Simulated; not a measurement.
Consider interstitial Cu in beta Ga2O3 with all lengths changed by -1 %, charge state +1. The step: a direct jump of one Cu atom; the atom moves 3.05 Å along (0.00, 1.00, 0.00) of the unit cell; the moving atom starts with neighbours 2 O at 1.82 Å and ends with 2 O at 1.82 Å. DFT values are from the program (plane-wave PAW, 420 eV unless said) in a cell of 120 host sites, spin-restricted, static, with no finite-size correction. The charge state is imposed; whether it is stable for some Fermi level was not computed. Sites that were not tried may lie lower. The start lies 1.17 eV above the lowest site run (PBE). For the PBE band: the saddle point's order was not checked, and it lies on a symmetry element of the cell, where a band can be held.

```tsv
Level	Forward barrier (eV)	Cost of the band or of the saddle's single point
CHGNet universal potential (has no charge state), its own band	0.63	-
PBE, the Γ point alone, band relaxed	0.87	roughly 40 core-minutes
PBE, a 2×2×2 k-point mesh shifted by half a step, same geometries	0.88	roughly 13 core-minutes
```

The program is a code for electronic structure.
